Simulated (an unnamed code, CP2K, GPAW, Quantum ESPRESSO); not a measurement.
# Code comparison for LaMg2Pd (Cmcm, 8 atoms in the cell)

Self-consistent single point, at a second geometry (lattice scaled by 0.98). First geometry:

```
CELL_PARAMETERS angstrom
      2.15089    -5.19626     0.00000
      2.15089     5.19626     0.00000
      0.00000     0.00000     8.24820
ATOMIC_POSITIONS crystal
  La 0.43944 0.56056 0.25000
  La 0.56056 0.43944 0.75000
  Mg 0.15375 0.84625 0.44592
  Mg 0.84625 0.15375 0.55408
  Mg 0.84625 0.15375 0.94592
  Mg 0.15375 0.84625 0.05408
  Pd 0.72249 0.27751 0.25000
  Pd 0.27751 0.72249 0.75000
```

Shared settings, as the unnamed code writes them: kpoints.mp_grid.grid = 4 4 2; scf.occupations.method = gaussian; scf.occupations.width = 0.0073 Ry. Potentials and cutoffs stand in the table.

```csv
code,model,ΔF from the first geometry (meV/atom),pressure (GPa),largest force (eV/Å),cutoff
CP2K,"LDA (Pade form), GPW, DZVP-MOLOPT-SR-GTH basis, GTH-PADE potentials (GTH_POTENTIALS)",-1.0,2.04,0.304,grid 1000 Ry
GPAW,"LDA (Perdew-Wang 92), GPAW PAW datasets LDA (gpaw-data 1.0.1)",-2.5,1.76,0.146,800 eV
Quantum ESPRESSO,"LDA (PZ), GBRV 1.5 ultrasoft (LDA) pseudopotentials",-3.0,1.68,0.147,40 Ry
unnamed code,"LDA (PW92), PAW files made with PBE",-3.7,1.59,0.144,default
```

Size of the force on each atom (eV/Å): Sizes of forces hide their directions.

```
code                La1    La2    Mg3    Mg4    Mg5    Mg6    Pd7    Pd8
----------------  -----  -----  -----  -----  -----  -----  -----  -----
CP2K              0.266  0.266  0.304  0.304  0.304  0.304  0.048  0.048
GPAW              0.106  0.106  0.146  0.146  0.146  0.146  0.051  0.051
Quantum ESPRESSO  0.113  0.113  0.147  0.147  0.147  0.147  0.049  0.049
unnamed           0.117  0.117  0.144  0.144  0.144  0.144  0.033  0.033
```

On the unnamed code's run: spin polarisation is off.

The spread over the programs that give each value: ΔF from the first geometry within 2.7 meV/atom; pressure within 0.45 GPa; largest force within 0.160 eV/Å.

CP2K uses small atom-centred bases, whose incompleteness enters pressures, forces and empty levels differently from a plane-wave cutoff. The unnamed code's pressure is given at a fixed set of plane waves, as the other plane-wave codes print theirs. The same LDA comes in different parametrisations, which differ slightly. In the sizes of the forces, CP2K stands apart on La and Mg, while the three plane-wave programs lie close together.

The shared mesh is coarse (it stands for a supercell whose shortest vector is 16 Å), so the values are not converged in it.

The starting cell comes from a database of computed structures (which also holds hypothetical and non-ambient phases and stackings), without a prior relaxation at this level. Its lattice was rescaled by a random factor within 2.5 % of one. For this run, on top of that: lattice scaled by 0.98.

Keys are those of the unnamed code.
